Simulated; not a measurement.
By hand: formation energy of GaAs (rock salt, Fm-3m) from the elements

This concerns the formation energy of GaAs (rock salt, Fm-3m) from the elements. Reaction: Ga (Cmce) + As (R-3m) → GaAs (rock salt). The sign is products less reactants. The value is per atom of the solid.

GaAs (rock salt, Fm-3m), 2 atoms in the cell; this is a structure built by hand that this text hasn't matched to a measured one. Conventional cell: a = b = c = 5.3152 Å, α = β = γ = 90.00°.

Setting: static, neutral cells (PAW) whose structures rest at the PBE+D3(BJ) level. The program runs with its default PAW set. Other levels take these structures. The lattices are those relaxed with PBE+D3(BJ), so at other levels the solids can be strained, which adds to the spread.

Total energies of the cells in eV, at zero smearing width. They compare only within one column; the weights balance every element.

```csv
cell,atoms,weight,r2SCAN+D4,RPBE
GaAs (rock salt),2,+4,-8655.25383,-8650.56582
Ga (Cmce),4,−1,-15161.69012,-15154.31968
As (R-3m),2,−2,-9729.42209,-9723.88563
```

r2SCAN+D4: 4 × (-8655.25383) − (-15161.69012) − 2 × (-9729.42209) = -0.481 eV; dividing by 8 atoms gives -0.06 eV/atom.

RPBE: 4 × (-8650.56582) − (-15154.31968) − 2 × (-9723.88563) = -0.172 eV; dividing by 8 atoms gives -0.02 eV/atom.

What follows from the r2SCAN+D4 value: A formula unit of GaAs has 2 atoms, so it forms with -0.0601 × 2 = -0.120 eV, or -11.6 kJ/mol at 96.485 kJ/mol per eV.
